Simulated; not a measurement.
Here is the system:

End structure of the (221) surface of fcc La in its 1x1 cell, outermost plane spacing 0.88 Å in the ideal cut:

```xyz
12
Lattice="3.7372 0.0000 0.0000 0.0000 11.2115 0.0000 0.0000 0.0000 26.0000" Properties=species:S:1:pos:R:3 pbc="T T T"
La     1.8686     8.3439     8.4328
La     0.0000     5.0996     9.0521
La     1.8686     1.7545     9.8397
La     0.0000     9.9913    11.0168
La     1.8686     6.8229    11.6383
La     0.0000     3.6490    12.3913
La     1.8686     0.7111    13.6087
La     0.0000     8.7486    14.3617
La     1.8686     5.5803    14.9832
La     0.0000     2.6056    16.1603
La     1.8686    10.4720    16.9479
La     0.0000     7.2276    17.5672
```

Model: 12-atom slab, 9.7 Å thick at the start (thin: gaps and levels are the slab's own), 10x4x1 mesh, Fermi-Dirac 0.1 eV, dipole correction, single point; on the structure that PBE left under its start's symmetry; no spin, no spin-orbit, no U.

### Question
What is the computed surface energy (mean of both faces) (r2SCAN, at the PBE geometry)?

### Answer
0.79 J/m^2

### Question
What work function of the top face does r2SCAN, at the PBE geometry give?

### Answer
2.99 eV
